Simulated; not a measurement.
**SrO under load (space group I4/mmm): band-edge transport data**

Data:

```yaml
crystal:
  lattice:
    - [0.00000, 2.52117, 2.58331]
    - [2.52117, 0.00000, 2.58331]
    - [2.52117, 2.52117, 0.00000]
  atoms:
    - { symbol: Sr, position: [0.00000, 0.00000, 0.00000] }
    - { symbol: O, position: [0.50000, 0.50000, 0.50000] }
```

The numbers are results of PBE, rigid bands (plane waves, PAW, scalar-relativistic), not measurements. Condition of this run: biaxial stress in (001) of 3.6 GPa (compression positive) (the target of the relaxation). Cell: cell and atoms relaxed with PBEsol, then loaded as said.

- band gap = 3.24 eV
- electron conductivity mass (300 K, dilute) = 0.58 (x), 0.58 (y), 0.41 (z) mₑ
- hole conductivity mass (300 K, dilute) = 0.87 (x), 0.87 (y), 4.8 (z) mₑ
- effective density of states N_c (300 K) = 2.3e19 cm⁻³
- effective density of states N_v (300 K) = 2.2e20 cm⁻³
- density-of-states mass, electrons = 0.94 mₑ
- density-of-states mass, holes = 4.3 mₑ
- Seebeck coefficient, n-type 1e19 cm⁻³, 300 K = -293 μV/K
- best n-type power factor at 300 K for τ = 10 fs (best axis; densities from 1e16 to 1e21 cm⁻³ tried, whether or not they can be reached) = 9.6 μW/(cm·K²) at 1e20 cm⁻³
- Seebeck coefficient, p-type 1e19 cm⁻³, 300 K = 534 μV/K

Rigid bands; masses and Seebeck coefficients take one relaxation time τ for all states and one kind of carrier; polarons and phonon drag are left out. Spin-orbit coupling is left out; where it splits the top of the valence band, N_v and the p-type Seebeck coefficient come out somewhat high without it. Geometry: cell and atoms relaxed with PBEsol.
